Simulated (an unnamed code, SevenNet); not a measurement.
## NiAs-type NiSb, enthalpy of formation

Reference value: -0.34 eV/atom (measured, 298 K, not corrected to a static lattice, our sources range from -0.434 to -0.340; as tabulated in Zhang et al. (2018), doi:10.1038/s41524-018-0065-z).

```json
[
 {"level (code)": "SevenNet-l3i5", "value (eV/atom)": "-0.284"},
 {"level (code)": "LDA (unnamed code)", "value (eV/atom)": "…"},
 {"level (code)": "PBE (unnamed code)", "value (eV/atom)": "-0.259"},
 {"level (code)": "r²SCAN (unnamed code)", "value (eV/atom)": "-0.255"},
 {"level (code)": "HSE06-D3(BJ) (unnamed code)", "value (eV/atom)": "-0.454"}
]
```

Task: Fill in the missing entries.

Result: 
- LDA (unnamed code), value (eV/atom): -0.324

Differences against the reference: SevenNet-l3i5 +0.056 eV/atom, LDA +0.016 eV/atom, PBE +0.081 eV/atom, r²SCAN +0.085 eV/atom, HSE06-D3(BJ) -0.114 eV/atom.

The levels aren't ranked against this reference (sources at odds).

The reference isn't brought to a static lattice, while the calculations are for one, so the differences are not the levels' errors alone.  Density-functional levels without +SOC have no spin–orbit coupling, which shifts binding energies of heavy elements. PBE, r²SCAN: NiSb was started ferromagnetic, lost its moments and ended non-magnetic. HSE06-D3(BJ): the run has no spin polarisation, so it can have missed a magnetic state. Each level is taken at its own relaxed cell. The unnamed code's density-functional and Hartree–Fock values are scalar-relativistic unless marked +SOC, with PAW data made under PBE.

Machine-learned potentials (SevenNet-l3i5) are trained on DFT data: a solid inside that data is no test of them.

Differences are worked out from the printed values.
